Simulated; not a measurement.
Response to strain in Au

Base system: Au in the fcc (Cu type) structure (space group Fm-3m, No. 225; a = 4.0830 Å; relaxed with 0.1 eV smearing). Axes: x, y, z lie along the cube axes.

Strains are applied to the cell and any free atomic positions relax; under biaxial strain the out-of-plane vector relaxes too.

Level of theory: PBEsol (PAW, without spin-orbit coupling).

Candidates:
(a) uniaxial strain ε_zz = +4.96 %
(b) biaxial strain +1.97 %, plane normal [111]
(c) biaxial strain −2.58 %, plane normal [001]

Notes on the quantities. energy relative to the base: free energy F.

Task: Order them by energy relative to the base, lowest first.

Result: (b) biaxial strain +1.97 %, plane normal [111] (+6.2 meV/atom), (c) biaxial strain −2.58 %, plane normal [001] (+7.3 meV/atom), (a) uniaxial strain ε_zz = +4.96 % (+23 meV/atom)

No phonon test of stability was made.
